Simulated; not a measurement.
**Element substitutions in AlFe**

Base system: AlFe in the CsCl type structure (space group Pm-3m, No. 221; ferromagnetic).

```
AlFe
1.0
    2.87471     0.00000     0.00000
    0.00000     2.87471     0.00000
    0.00000     0.00000     2.87471
Al Fe
1 1
Direct
  0.00000   0.00000   0.00000
  0.50000   0.50000   0.50000
```

Each row replaces one element on all its sites; cell and atoms are relaxed.

Computed with PBE/PAW, no SOC.

Candidates:
(a) Al → P
(b) Al → B
(c) Fe → Ni

Before the change:

The lattice parameter a is 287.5 pm.

Task: Order them by lattice parameter a, lowest first.

Result: (b) Al → B (248.5 pm), (a) Al → P (278.2 pm), (c) Fe → Ni (289.3 pm)

Other magnetic orders, which the real material may have, were not ruled out. Stability against distortions was not tested. As relaxed here, FeP and FeB are hypothetical phases, not in the database extracts checked. Seeded moments were not kept for Al → B and Fe → Ni. Spin-polarised in the final run: FeP and base; the other runs are not. An odd electron count without spin: FeB and AlNi.
